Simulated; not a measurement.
Input and output of a self-consistent single point for Mn₃GaC (P4mm, 5 atoms in the cell) (unnamed code).

Method: PBEsol, default PAW files made with PBE (plane waves; the unnamed code).

The change in words: lattice scaled by 0.98; basis.ecutwfc: 30.9 Ry → 27.9 Ry. Reference geometry:
```yaml
crystal:
  lattice:
    - [3.96481, 0.00000, 0.00000]
    - [0.00000, 3.96481, 0.00000]
    - [0.00000, 0.00000, 3.96481]
  atoms:
    - { symbol: Mn, position: [0.01261, 0.50000, 0.50000], spin: 4.0 }
    - { symbol: Mn, position: [0.50000, 0.00000, 0.50000], spin: 4.0 }
    - { symbol: Mn, position: [0.50000, 0.50000, 0.00000], spin: 4.0 }
    - { symbol: Ga, position: [0.00000, 0.00000, 0.00000] }
    - { symbol: C, position: [0.50000, 0.50000, 0.50000] }
```
(The spins are starting values, not results.)

Reference input (self-consistent single point, DFT, PBEsol, plane waves, default PAW files made with PBE): basis.ecutwfc = 30.9 Ry; kpoints.mp_grid.grid = 5 5 5; hamiltonian.xc = pbesol; hamiltonian.pseudopotentials = {kind: paw} (the program's default PAW files); magnetization.spin_polarized = true; scf.occupations.method = gaussian; scf.occupations.width = 0.0073 Ry. This run's input differs from it in these lines:

Unnamed-code input:
```diff
@@ -2,5 +2,5 @@
   lattice:
-    - [3.96481000, 0.00000000, 0.00000000]
-    - [0.00000000, 3.96481000, 0.00000000]
-    - [0.00000000, 0.00000000, 3.96481000]
+    - [3.88551400, 0.00000000, 0.00000000]
+    - [0.00000000, 3.88551400, 0.00000000]
+    - [0.00000000, 0.00000000, 3.88551400]
   atoms:
@@ -12,3 +12,3 @@
 basis:
-  ecutwfc: 30.9 Ry
+  ecutwfc: 27.9 Ry
 kpoints:
```

Log, with long lists cut:

```
SCF iter   1: F=—  HF=-15599.330883 eV  |F-HF|=—  |Δ(HF+E_count)|=         —  Δρ=2.13e-1 (↑2.13e-1 ↓1.39e-1)  dr2=7.27e0  dr2_m=1.58e1  M=4.855 μB ∫|m|=5.369 μB  β_m=0.30  ethr=3.10e-3  ⟨swp⟩=5.6  Hψ=5411  notcnv=0  defer=2
Mixer restart at iter 1: flushing history
all-band conjugate gradients solve this SCF's bands
preconditioner: auto → Kerker (q_TF=auto, 2.754 Å⁻¹)
   [... lines left out ...]
SCF iter  16: F=—  HF=-15596.625701 eV  |F-HF|=—  |Δ(HF+E_count)|=   4.43e-9  Δρ=2.95e-6 (↑2.95e-6 ↓9.99e-7)  dr2=7.12e-9  dr2_m=8.70e-10  M=5.033 μB ∫|m|=5.671 μB  β_m=0.96  ethr=1.67e-10  ⟨swp⟩=1.5  Hψ=1796  notcnv=0  defer=195
SCF iter  17: F=-15596.625701 eV  HF=-15596.625701 eV  |F-HF|=1.30e-8  |Δ(HF+E_count)|=  1.58e-10  Δρ=2.44e-6 (↑2.06e-6 ↓2.44e-6)  dr2=1.37e-8  dr2_m=1.33e-10  M=5.033 μB ∫|m|=5.671 μB  ethr=1.15e-11  ⟨swp⟩=8.0  Hψ=6040  notcnv=0
SCF 1 converged in 17 iterations: F = -15596.625701 eV  dr2 = 1.37e-8
Magnetization: 5.0328 μB (33.5164 up, 28.4836 down)
Absolute magnetization: 5.6619 μB (∫|ρ↑−ρ↓|, with the PAW one-centre terms)
Spin contamination: 0.0881 ħ² per cell (⟨S²⟩ above its minimum at these occupations)
Per-site moments (μB) at R_I (Å): [(1.4985369813243612, 0.781174672965225), (1.5431450990528723, 0.8013872625), (1.543145099052873, 0.8013872625), (-0.09891345433797342, 1.1333327353405476), (-0.13274922378571422, 0.781174672965225)]
Free energy (F): -15596.625701 eV
Internal energy: -15596.598063 eV  (E = F + TS)
E sigma→0 (E₀):  -15596.611882 eV
Entropy (-TS):   -0.027638 eV (-5.528 meV/atom)
Fermi energy:    15.423038 eV
--- Forces (eV/Å), atoms counted from 1 ---
  atom   1  Mn    -1.02111848     0.00000000     0.00000000
   [... lines left out ...]
  atom   5  C      0.70922433    -0.00000000     0.00000000
--- Stress (GPa, compression-positive) ---
      -16.114138      -0.000000       0.000000
       -0.000000     -16.387886       0.000000
        0.000000       0.000000     -16.387886
  P = ⅓ Tr σ = -16.2966 GPa (-162.966 kbar)
  The stress holds the Pulay correction. Without it, at fixed plane waves, as pw.x and ABINIT print it: P = -16.9686 GPa
```

The run converged in 17 iterations. Against the reference run the free energy goes down by 79.6 meV/atom, the pressure goes from -20.77 to -16.30 GPa, the largest force goes from 0.838 to 1.021 eV/Å and the size of the net moment goes from 1.25 to 1.01 μB/atom.

The starting cell comes from a database of computed structures (which also holds hypothetical and non-ambient phases and stackings), without a prior relaxation at this level. Its lattice was rescaled by up to half a per cent. One atom was moved a little off its site on purpose. For this run, on top of that: lattice scaled by 0.98. In both runs the Mn moments are parallel (ferromagnetic), as in the typed start, whereas Mn₃GaC is antiferromagnetic at low temperature; other orders were not searched systematically, so this need not be the lowest state. Forces in this geometry exceed 1 eV/Å. The unnamed code's pressure includes its estimate of the finite-basis (Pulay) stress. Without the estimate this run gives -16.97 GPa. The cutoff lies below the one recommended for these files.
